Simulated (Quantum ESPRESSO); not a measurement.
**Variants of one calculation on Ir (Fm-3m, 1 atom in the cell)**

```yaml
crystal:
  lattice:
    - [0.00000, 1.93660, 1.93660]
    - [1.93660, 0.00000, 1.93660]
    - [1.93660, 1.93660, 0.00000]
  atoms:
    - { symbol: Ir, position: [0.00000, 0.00000, 0.00000] }
```

Base run A: Quantum ESPRESSO 7.5 with PBE, SSSP 1.1.2 precision (PBE) pseudopotentials, self-consistent single point.

Its settings: ecutwfc = 50 Ry; ecutrho = 400 Ry; occupations = smearing; smearing = fermi-dirac; degauss = 0.0073499 Ry; potentials = {Ir: Ir_pbe_v1.2.uspp.F.UPF}; K_POINTS = automatic 12 12 12 0 0 0; conv_thr = 1e-11 Ry.

The starting cell comes from a database of computed structures (which also holds hypothetical and non-ambient phases and stackings), without a prior relaxation at this level. Its lattice was rescaled by a random factor within 2.5 % of one. Spin polarisation is off.

ΔF is the free energy per atom less that of run A. 

Runs:
- B: 3 x 3 x 1 supercell, mesh divided to match; K_POINTS: automatic 12 12 12 0 0 0 → automatic 4 4 12 0 0 0
- C: nbnd: default → 9
- D: degauss: 0.0073499 Ry → 0.02205 Ry
- E: ecutrho: 400 Ry → 300 Ry
- F: K_POINTS: automatic 12 12 12 0 0 0 → automatic 19 19 19 0 0 0
- G: ecutwfc: 50 Ry → 20 Ry; ecutrho: 400 Ry → 160 Ry
- H: degauss: 0.0073499 Ry → 0.0036749 Ry
- I: K_POINTS: automatic 12 12 12 0 0 0 → automatic 8 8 8 0 0 0
- J: mixing_beta: default → 0.8
- K: use_all_frac: default → true

| run | ΔF (meV/atom) | pressure (GPa) | k-points | valence electrons |
|---|---|---|---|---|
| A | 0.00 | -1.21 | 72 | 15 |
| B | 0.00 | -1.21 | 44 | 135 |
| C | 0.00 | -1.21 | 72 | 15 |
| D | -124.0 | 1.78 | 72 | 15 |
| E | 0.06 | -1.22 | 72 | 15 |
| F | 14.9 | -0.63 | 220 | 15 |
| G | 1489.2 | -115.79 | 72 | 15 |
| H | 7.9 | -1.41 | 72 | 15 |
| I | 72.3 | 0.63 | 29 | 15 |
| J | 0.00 | -1.21 | 72 | 15 |
| K | 0.00 | -1.21 | 72 | 15 |

Run D against A: The free energy goes down by 124 meV/atom and the pressure goes from -1.21 to 1.78 GPa.

Run H against A: The free energy goes up by 7.9 meV/atom and the pressure goes from -1.21 to -1.41 GPa. Both changes are smaller than those from the denser mesh of run F, so the 12 x 12 x 12 mesh is too coarse to give the effect of this smearing step alone.

Run F against A: The free energy goes up by 14.9 meV/atom and the pressure goes from -1.21 to -0.63 GPa.
